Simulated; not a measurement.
**Mg2Ge: strain along the normal**

Mg2Ge (antifluorite, Fm-3m, 22.064 Å³/atom at rest) under an equal strain ε in the (111) plane with the normal axis free, as in a coherent film. PBE in a plane-wave DFT program (PAW, default set), 420 eV, 9×9×9 Γ-centred mesh, Fermi-Dirac smearing 0.05 eV; ions are relaxed within the symmetry of each cell.

Here s stands for strain and y for normal strain.

| strain (%) | normal strain (%) |
|---|---|
| -2.50 | ? |
| -1.25 | 0.55 |
| -0.83 | 0.36 |
| -0.42 | 0.19 |
| 0.00 | 0.00 |
| 0.42 | -0.18 |
| 0.83 | -0.36 |
| 1.25 | -0.52 |

Taking a straight line for y over the 7 complete rows: Means: s 0, y 0.006. About the means, the sum of products is -2.0905 and the sum of squares of s is 4.8556; the slope is their ratio. Least squares gives y = 0.006 - 0.4305·s. Residuals (row less fit): 0.006, -0.003, 0.003, -0.006, -0.005, -0.009, 0.012; standard error 0.008 (degrees of freedom: 5). The slope, -0.43, is the elastic response of the normal axis.

Question: Estimate the missing y (s = -2.50); what did the run itself give?

Answer: y = 0.006 - 0.4305 × (-2.50) = 1.082%. The calculation gives 1.14%, 0.058% above the prediction (3.5 % of the range of y once this row is included). The row lies outside the fitted rows, so this is an extrapolation. From the scatter of the fitted rows alone, a prediction at this place has a standard error of 0.013%, so the miss is 4.5 times that.

One order more, fitted to all 13 runs of the series, follows each within 0.01, so the miss is the next term of a smooth law. This level leaves no gap over 0.05 eV at strain -2.50, where the mesh may be coarse. Rows are the converged runs of the series near zero and its far end; series whose fitted rows scatter by over a few per cent of the range, as at a crossing or softening among them, aren't shown in this form. Most that stay on the fit to the last digits aren't either.
